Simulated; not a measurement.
Step by step: energy of one form of CSO over another

This concerns the energy of one form of CSO over another. The value is E(A) − E(B), in meV per atom.

A: CSO (R3m), 3 atoms in the cell; this is a structure built by hand that this text hasn't matched to a measured one.
```
CELL_PARAMETERS angstrom
      3.08804     1.78288     1.96897
     -3.08804     1.78288     1.96897
      0.00000    -3.56576     1.96897
ATOMIC_POSITIONS crystal
  O  0.30277 0.30277 0.30277
  C  0.50062 0.50062 0.50062
  S  0.76553 0.76553 0.76553
```

B: CSO (C2/m), 6 atoms in the cell; this is a structure built by hand that this text hasn't matched to a measured one.
```xyz
6
Lattice="2.7059 -2.8878 -0.0202 2.7059 2.8878 -0.0202 -2.0180 0.0000 8.6010" Properties=species:S:1:pos:R:3 pbc="T T T"
O      1.3424     0.0000     0.8290
C      2.0979     0.0000     1.7175
S      3.0999     0.0000     2.9222
O      2.0515     0.0000     7.7314
C      1.2959     0.0000     6.8430
S      0.2939     0.0000     5.6383
```

The program with PAW potentials; structures come from PBE+D3(BJ) relaxations, nuclei static, no net charge. The program runs with its default PAW set.

Total energies of the cells in eV, at zero smearing width. They compare only within one column; the weights balance every element.

```json
[
 {"cell": "A: CSO (R3m)", "atoms": "3", "weight": "+2", "PBE+D3(BJ)": "-1719.84711"},
 {"cell": "B: CSO (C2/m)", "atoms": "6", "weight": "−1", "PBE+D3(BJ)": "-3439.63158"}
]
```

PBE+D3(BJ): 2 × (-1719.84711) − (-3439.63158) = -0.063 eV; dividing by 6 atoms gives -10 meV/atom.

What follows from the PBE+D3(BJ) value: Against the thermal energy at 300 K, k_BT = 25.9 meV, the difference of 10.4 meV per atom is 0.40 k_BT. Both forms are molecular crystals of carbonyl sulfide, which is a gas at room temperature, so 300 K serves only as a yardstick here.
